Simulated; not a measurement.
## LiF: energy against volume

LiF (rock salt, Fm-3m, 8.047 Å³/atom at rest, cube axes along x, y and z) under an equal strain ε along all three axes. PBEsol in a plane-wave DFT program (PAW, default set), 420 eV, 14×14×14 Γ-centred mesh, Fermi-Dirac smearing 0.05 eV; ions are relaxed within the symmetry of each cell.

Here V stands for volume and E for E less E0.

```csv
volume (Å³/atom),E less E0 (meV/atom),pressure (GPa)
7.574,6.92,4.95
7.690,3.86,3.58
7.808,1.65,2.31
7.927,0.40,1.11
8.047,0.00,-0.01
8.169,0.39,-1.05
8.291,1.61,-2.03
8.415,3.50,-2.94
8.540,6.13,-3.79
8.793,?,?
```

Question: Fit E against V with the third-order Birch-Murnaghan form, a cubic in V^(-2/3), and predict the withheld value at V = 8.793.

Answer: With u = V^(-2/3) - 0.249, the rows have u = 0.010288, 0.007674, 0.005082, 0.002532, 0.000026, -0.002460, -0.004884, -0.007289, -0.009653. Least squares gives E = -0.004 - 6.00·u + 65640·u² + 44216·u³. Residuals (row less fit): -0.010, 0.025, -0.017, -0.002, 0.004, -0.017, 0.024, -0.010, -0.001; standard error 0.020 (degrees of freedom: 5). Its minimum lies at u = 0.000046, so V0 = (0.249046)^(-3/2) = 8.046. There d²E/du² = 131300 and d³E/du³ = 265300, so B0 = (4/9) × 8.046^(-7/3) × 131300 × 0.160218 = 72.1 GPa (the last factor turns the table's units into GPa). At the withheld row, u = -0.014266, so E = -0.004 - 6.00 × (-0.014266) + 65640 × (-0.014266)² + 44216 × (-0.014266)³ = 13.312 meV/atom. The calculation gives 13.35 meV/atom, 0.038 meV/atom above the prediction (0.3 % of the range of E in the table). The row lies outside the fitted rows, so this is an extrapolation. From the scatter of the fitted rows alone, a prediction at this place has a standard error of 0.080 meV/atom, so the miss is 0.5 times that.

Other structures, which can take over under pressure, weren't tried. Rows are the converged runs of the series near zero and its far end; series whose fitted rows scatter by over a few per cent of the range, as at a crossing or softening among them, aren't shown in this form.
